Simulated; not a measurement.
Starting structure for Pt on the 1x1 (10-10) surface of wurtzite ZnO (cut with top plane O + Zn), one in a 2x1 cell, started at the site 'bridge Zn-Zn (span 3.3 Å) #2'.

Host crystal: wurtzite ZnO, with a band gap (PBE, scalar-relativistic without spin-orbit coupling).

```yaml
crystal:
  lattice:
    - [6.55898, 0.00000, 0.00000]
    - [0.00000, 5.29379, 0.00000]
    - [0.00000, 0.00000, 28.50000]
  atoms:
    - { symbol: O, position: [0.25000, 0.37743, 0.33452] }
    - { symbol: O, position: [0.75000, 0.37743, 0.33452] }
    - { symbol: Zn, position: [0.25000, 0.03125, 0.34633] }
    - { symbol: Zn, position: [0.75000, 0.03125, 0.34633] }
    - { symbol: O, position: [0.00000, 0.87215, 0.36753] }
    - { symbol: O, position: [0.50000, 0.87215, 0.36753] }
    - { symbol: Zn, position: [0.00000, 0.49479, 0.36289] }
    - { symbol: Zn, position: [0.50000, 0.49479, 0.36289] }
    - { symbol: O, position: [0.00000, 0.37176, 0.43285] }
    - { symbol: O, position: [0.50000, 0.37176, 0.43285] }
    - { symbol: Zn, position: [0.00000, 0.99599, 0.43628] }
    - { symbol: Zn, position: [0.50000, 0.99599, 0.43628] }
    - { symbol: O, position: [0.25000, 0.87015, 0.46746] }
    - { symbol: O, position: [0.75000, 0.87015, 0.46746] }
    - { symbol: Zn, position: [0.25000, 0.49048, 0.46515] }
    - { symbol: Zn, position: [0.75000, 0.49048, 0.46515] }
    - { symbol: O, position: [0.25000, 0.37015, 0.53254] }
    - { symbol: O, position: [0.75000, 0.37015, 0.53254] }
    - { symbol: Zn, position: [0.25000, 0.99048, 0.53485] }
    - { symbol: Zn, position: [0.75000, 0.99048, 0.53485] }
    - { symbol: O, position: [0.00000, 0.87176, 0.56715] }
    - { symbol: O, position: [0.50000, 0.87176, 0.56715] }
    - { symbol: Zn, position: [0.00000, 0.49599, 0.56372] }
    - { symbol: Zn, position: [0.50000, 0.49599, 0.56372] }
    - { symbol: O, position: [0.00000, 0.37215, 0.63247] }
    - { symbol: O, position: [0.50000, 0.37215, 0.63247] }
    - { symbol: Zn, position: [0.00000, 0.99479, 0.63711] }
    - { symbol: Zn, position: [0.50000, 0.99479, 0.63711] }
    - { symbol: O, position: [0.25000, 0.87743, 0.66548] }
    - { symbol: O, position: [0.75000, 0.87743, 0.66548] }
    - { symbol: Zn, position: [0.25000, 0.53125, 0.65367] }
    - { symbol: Zn, position: [0.75000, 0.53125, 0.65367] }
    - { symbol: Pt, position: [0.12500, 0.26302, 0.72654] }
```

These are PBE (plane waves to 420 eV, PAW) values and carry that method's errors.

Set-up: 33 atoms, 9.4 Å thick at the start under the adsorbate (thin: gaps and levels are the slab's own); mesh 3x4x1; 0.01 eV smearing; dipole correction on; 16 atoms held, the rest relaxed; no symmetry held; spin-polarised, no spin-orbit, no U, no dispersion correction. Held atoms (counted from 1): 1, 2, 3, 4, 5, 6, 7, 8, 9, 10, 11, 12, 13, 14, 15, 16.

Q: Which atoms move most when this structure relaxes, how far, and what energy is gained?

A: the energy falls by 1.67 eV. The run ends with a moment of 0.0 μB a cell. At the end it is bonded to O + 3 Zn. In PBE it is, or lies within 0.03 eV of, the lowest of the starts that converged. Moves over a fifth of the largest (Å, atoms counted from 1):

| atom | Δx | Δy | Δz |
|---|---|---|---|
| Pt33 | 0.79 | -1.05 | -0.19 |
| Zn31 | -0.01 | -0.41 | 0.46 |

Path of the relaxation:

| step | E − E_final (eV) |
|---|---|
| 1 | 1.672 |
| 2 | 1.337 |
| 4 | 0.572 |
| 5 | 0.346 |
| 6 | 0.124 |
| 7 | 0.045 |
| 9 | 0.000 |
| 10 | 0.000 |
